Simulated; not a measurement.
**Be2C under a change: biaxial strain +1.50 %, plane normal [001], relaxed out of plane**

Start from Be2C (space group Fm-3m, No. 225; a = 4.328 Å). Axes: x, y, z lie along the cube axes.

It is then changed as follows: tensile biaxial strain of 1.50 % in the plane normal to [001], as in epitaxy on a mismatched substrate; the out-of-plane cell vector and the atoms relax.

All numbers come from PBE (plane waves to 420 eV, PAW, no spin-orbit coupling). Settings: 13×13×13 k-points, 0.05 eV Fermi–Dirac smearing.

| quantity | base | changed | shift |
|---|---|---|---|
| space group | Fm-3m (No. 225) | I4/mmm (No. 139) | – |
| shortest interatomic distance | 1.874 Å | 1.893 Å | +0.0183 Å |
| energy relative to the base (free energy F) | 0 meV/atom | +5.4 meV/atom | +5.4 meV/atom |
| band gap | 1.17 eV | 0.93 eV | -0.24 eV |
| gap character | – | indirect, Γ → M | – |
| smallest direct gap | 4.14 eV | 3.85 eV | -0.29 eV |
| electron mass | 0.69 mₑ along k, 0.23 mₑ across (at X) | 0.67 mₑ along k, 0.23 mₑ across (at X) | – |
| hole mass | – | 0.41 mₑ out of plane, 0.26 mₑ in plane (at Γ) | – |
| valence-band top at Γ (three highest levels, from the VBM) | 0.00, 0.00, 0.00 eV | 0.00, -0.13, -0.13 eV | – |
| valley order (the lowest conduction-band minima on the path, energy above the VBM, named in the base's zone) | X along ⟨100⟩ 1.17 eV | X along [001] 0.93 eV; X along [100] 1.14 eV | – |
| out-of-plane strain | – | -0.08 % | – |
| ratio −ε⊥/ε∥ | – | 0.05 | – |
| mean in-plane stress (compression positive) | – | -8.3 GPa | – |

Effective masses come from finite differences of ±0.01 Å⁻¹. Along k means along the line from Γ to the band edge. Stability against distortions was not tested. Labels are those of the standard path for the cell's own space group.

The program is a first-principles code.
